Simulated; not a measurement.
## By hand: energy of the reaction between neutral defects in AlN (wurtzite, P6₃mc)

This concerns the energy of the reaction between neutral defects in AlN (wurtzite, P6₃mc). Reaction: cell B + 1/2 N2 (gas) → cell A. The sign is products less reactants.

A: a supercell of 72 sites of AlN (wurtzite, P6₃mc) with V off the lattice sites (6 N at 2.14–2.34 Å and 6 Al at 2.24–2.44 Å); an odd number of electrons; spin state with PBE: net moment 1.0 μB a cell.

B: a supercell of 72 sites of AlN (wurtzite, P6₃mc) with one empty N site amid 4 Al; V off the lattice sites (4 N at 2.24–2.42 Å and 5 Al at 2.27–2.56 Å); the closest two of these centres are 1.4 Å apart; spin state with PBE: net moment 2.0 μB a cell.

The program with PAW potentials; structures come from PBE relaxations, nuclei static, no net charge. The program runs with its PAW set soft_1. Other levels take these structures. The lattices are those relaxed with PBE, so at other levels the solids can be strained, which adds to the spread. Larger cells are relaxed from a start prepared with the learned potential CHGNet, on a coarser mesh till forces fall under 0.03 eV/Å, which some starts already meet. A dispersion term (D3(BJ), or D4 for r2SCAN) was computed beside these levels and is taken off wherever the name lacks it. Space groups of crystals are read within 0.01 Å. No Hubbard U is applied. No search over spin orders was made beyond those shown. Cell A has symmetry P3m1 within 0.02 Å and got no random move, so less symmetric positions, which may lie lower, weren't tried.

Total energies of the cells in eV, at zero smearing width. They compare only within one column; the weights balance every element.

| cell | atoms | weight | PBE | RPBE |
|---|---|---|---|---|
| A: AlN:V_i | 73 | +1 | -36177.55549 | -36339.08512 |
| B: AlN:V_N + V_i | 72 | −1 | -35791.23959 | -35951.47163 |
| N2 (gas) | 2 | −1/2 | -768.03289 | -771.51486 |

PBE: (-36177.55549) − (-35791.23959) − 1/2 × (-768.03289) = -2.299 eV.

RPBE: (-36339.08512) − (-35951.47163) − 1/2 × (-771.51486) = -1.856 eV.

What follows from the PBE value: Per mole of the reaction as written, -2.299 eV × 96.485 = -221.8 kJ.
